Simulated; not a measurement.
## RbBr, pressure series

Start from RbBr in the rock salt structure (space group Fm-3m, No. 225).

```xyz
2
Lattice="0.0000 3.4216 3.4216 3.4216 0.0000 3.4216 3.4216 3.4216 0.0000" Properties=species:S:1:pos:R:3 pbc="T T T"
Rb     0.0000     0.0000     0.0000
Br     3.4216     3.4216     3.4216
```

Cell and atoms are relaxed at each pressure.

Method: PBEsol, no spin-orbit coupling.

Computed cases, in order: pressure −2 GPa; pressure −1 GPa; 0 GPa (base); pressure 0.3 GPa; pressure 0.7 GPa; pressure 1.5 GPa; pressure 3 GPa; pressure 5 GPa; pressure 7.5 GPa; pressure 10 GPa.

Between which two neighbouring cases does the gap turn between direct and indirect?

Between pressure 7.5 GPa (4.97 eV, direct at Γ) and pressure 10 GPa (4.83 eV, indirect, Γ → X). The whole series: pressure −2 GPa: 3.60 eV, direct at Γ; pressure −1 GPa: 4.03 eV, direct at Γ; 0 GPa (base): 4.22 eV, direct at Γ; pressure 0.3 GPa: 4.27 eV, direct at Γ; pressure 0.7 GPa: 4.33 eV, direct at Γ; pressure 1.5 GPa: 4.43 eV, direct at Γ; pressure 3 GPa: 4.60 eV, direct at Γ; pressure 5 GPa: 4.78 eV, direct at Γ; pressure 7.5 GPa: 4.97 eV, direct at Γ; pressure 10 GPa: 4.83 eV, indirect, Γ → X.

Load acts through the strain it causes; cell and atoms are relaxed under it. At −2 GPa the crystal is stretched about to its tensile limit (Rb–Br 3.82 Å, against 3.42 Å at 0 GPa), where a small change in load changes the volume greatly, so the gap there is only a rough guide. No phonon test of stability was made. No other phases were tried under pressure: real RbBr goes over to the CsCl structure well below the pressures of this turn, so the turn belongs to a hypothetical, compressed rock salt phase.
